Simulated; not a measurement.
Consider YCo₅ (space group P6/mmm, No. 191; ferromagnetic).

```yaml
crystal:
  lattice:
    - [4.83859, 0.00000, 0.00000]
    - [-2.41930, 4.19034, 0.00000]
    - [0.00000, 0.00000, 3.89533]
  atoms:
    - { symbol: Y, position: [0.00000, 0.00000, 0.00000] }
    - { symbol: Co, position: [0.33333, 0.66667, 0.00000] }
    - { symbol: Co, position: [0.66667, 0.33333, 0.00000] }
    - { symbol: Co, position: [0.50000, 0.00000, 0.50000] }
    - { symbol: Co, position: [0.50000, 0.50000, 0.50000] }
    - { symbol: Co, position: [0.00000, 0.50000, 0.50000] }
```

Level of theory: PBEsol, no spin-orbit coupling.

One change was made to it. Results:

```json
[
 {"quantity": "c/a ratio", "base": "0.805", "after": "0.807"},
 {"quantity": "largest site moment", "base": "1.52 μB", "after": "1.50 μB"},
 {"quantity": "lattice parameter a", "base": "4.839 Å", "after": "4.807 Å"}
]
```

### Question
What was done to the base?
(A) pressure 0.7 GPa
(B) pressure 3 GPa
(C) pressure 7.5 GPa
(D) pressure 0.3 GPa
(E) pressure 1.5 GPa

### Answer
B, pressure 3 GPa. For comparison, the lattice parameter a in the other runs: pressure 0.3 GPa gives 4.835 Å; pressure 1.5 GPa gives 4.822 Å; pressure 7.5 GPa gives 4.764 Å; pressure 0.7 GPa gives 4.831 Å.

The magnetic state is the one reached from the starting moments; the real material's order can differ, and small cells can't hold many antiferromagnetic ones. Load acts through the strain it causes; cell and atoms are relaxed under it. Whether these cells are dynamically stable was not tested. Competing high-pressure phases were not computed.
